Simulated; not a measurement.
Al2O3 (C2/m, No. 12, 10 atoms in the cell; start mp-7048; a measured phase of this formula has another space group) was calculated with PBE0 (PAW).

Settings: plane-wave cutoff 460 eV, 8×8×4 k mesh (along the axes of the cell as run), Fermi–Dirac smearing 0.01 eV, scalar-relativistic PAW data made under PBE.

The cell is the one relaxed with PBEsol. Conventional cell: a = 11.8109 Å, b = 2.9193 Å, c = 5.6354 Å, α = 90.00°, β = 104.07°, γ = 90.00°.

```
CELL_PARAMETERS angstrom
      5.90544    -1.45964    -0.00191
      5.90544     1.45964    -0.00191
     -1.36829     0.00000     5.46677
ATOMIC_POSITIONS crystal
  Al 0.90913 0.90913 0.20365
  Al 0.09087 0.09087 0.79635
  Al 0.65802 0.65802 0.31749
  Al 0.34198 0.34198 0.68251
  O  0.83830 0.83830 0.89020
  O  0.16170 0.16170 0.10980
  O  0.50494 0.50494 0.74314
  O  0.49506 0.49506 0.25686
  O  0.17326 0.17326 0.56584
  O  0.82674 0.82674 0.43416
```

Question: List the 32 lowest band energies at Γ above −25 eV (eV, relative to the valence band maximum), grouping those that round alike.

Answer: At Γ: -20.74, -19.12, -19.01, -18.87, -18.54, -18.33, -7.10, -6.22, -5.33, -5.19, -4.33, -3.14, -2.85, -2.69, -2.52, -2.41, -2.39, -1.89, -1.56, -1.48, -0.97, -0.64, -0.52, -0.31, 7.23, 10.12, 10.34, 11.35, 12.49, 12.66, 13.16, 14.17.

Note: the run warned that its exchange threshold was loose for the stress; cell and atoms aren't relaxed at this level (largest force component 0.13 eV/Å, pressure -2.4 GPa).

A start named mp-… is a Materials Project structure, which need not be a measured phase.
